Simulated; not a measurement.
**Mg2Sn: biaxial strain +2.00 %, plane normal [001], relaxed out of plane**

Take Mg2Sn (space group Fm-3m, No. 225; a = 6.747 Å; relaxed with 0.1 eV smearing) as the base. Axes: x, y, z lie along the cube axes.

Perturbation: biaxial strain +2.00 %, plane normal [001], relaxed out of plane (Cartesian); in-plane vectors clamped, the third vector and the atoms free.

Level of theory: DFT with PBEsol, PAW potentials and a 420 eV plane-wave cutoff, scalar-relativistic without spin-orbit coupling. k-mesh 15×15×15 (Γ-centred); smearing 0.1 eV (Fermi–Dirac).

| quantity | base | changed | shift |
|---|---|---|---|
| volume per atom | 25.60 Å³ | 26.24 Å³ | +0.64 Å³ |
| space group | Fm-3m (No. 225) | I4/mmm (No. 139) | – |
| shortest interatomic distance | 2.922 Å | 2.947 Å | +0.025 Å |
| energy relative to the base (free energy F) | 0 meV/atom | +5.0 meV/atom | +5.0 meV/atom |
| pressure (mean of the normal stresses, compression positive) | 0.0 GPa | -1.0 GPa | -1.0 GPa |
| band gap | zero | zero | – |
| out-of-plane strain | – | -1.47 % | – |
| ratio −ε⊥/ε∥ | – | 0.74 | – |
| mean in-plane stress (compression positive) | – | -1.5 GPa | – |

Final structure (turned so that z lies along the plane normal):

```
CELL_PARAMETERS angstrom
      4.86636     0.00000     0.00000
      0.00000     4.86636     0.00000
      2.43318    -2.43318     3.32389
ATOMIC_POSITIONS crystal
  Mg 0.75000 0.75000 0.50000
  Mg 0.25000 0.25000 0.50000
  Sn 0.00000 0.00000 0.00000
```

No phonon test of stability was made.
